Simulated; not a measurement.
Base system: SiC in the wurtzite structure (space group P6_3mc, No. 186; a = 3.076 Å, c = 5.048 Å). Axes: x lies along a and z along c of the hexagonal cell.

Levels (PAW): PBEsol (420 eV, no spin-orbit coupling); PBEsol+SOC (420 eV, with spin-orbit coupling).

Its gap is 2.124 eV with PBEsol and 2.120 eV with PBEsol+SOC.

Modification: tensile biaxial strain of 0.85 % in the plane normal to [001], as in epitaxy on a mismatched substrate; the out-of-plane cell vector and the atoms relax.

With PBEsol the gap becomes 2.228 eV.

### Question
If the PBEsol+SOC correction stayed the same, what would the PBEsol+SOC gap be, and what does the PBEsol+SOC run give?

### Answer
Spin-orbit coupling lowers the gap only by a few meV, and the same correction here gives 2.22 eV. The PBEsol+SOC run also gives 2.22 eV, so the two effects add.

The other levels were not relaxed again; they use the same geometry. Differences between runs with and without spin-orbit coupling are approximate. No symmetry-breaking start was tried, so stability is untested.
